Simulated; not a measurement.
The reference is Ru in the hcp (Mg type) structure (space group P6_3/mmc, No. 194; a = 2.691 Å, c = 4.249 Å; relaxed with 0.1 eV smearing). Axes: x lies along a and z along c of the hexagonal cell.

Calculations: PBEsol, no SOC, earlier PAW set.

For the base:

```
Quantity                          Value
-----------------------------  --------
Shortest interatomic distance  263.2 pm
Pressure                        0.0 GPa
```

One thing is altered: uniaxial strain ε_yy = −1.04 %, all other strain components held at zero, atoms relaxed at fixed cell.

Predict the new energy relative to the base.

The energy increases by 2.9 meV/atom.

Estimate the effect on the shortest interatomic distance.

The shortest interatomic distance drops by 0.7 pm to 262.5 pm.

What does the calculation give for the pressure after the change?

The pressure (mean of the normal stresses, compression positive) goes from zero to 3.7 GPa.

No phonon test of stability was made. All final runs are without spin polarisation.
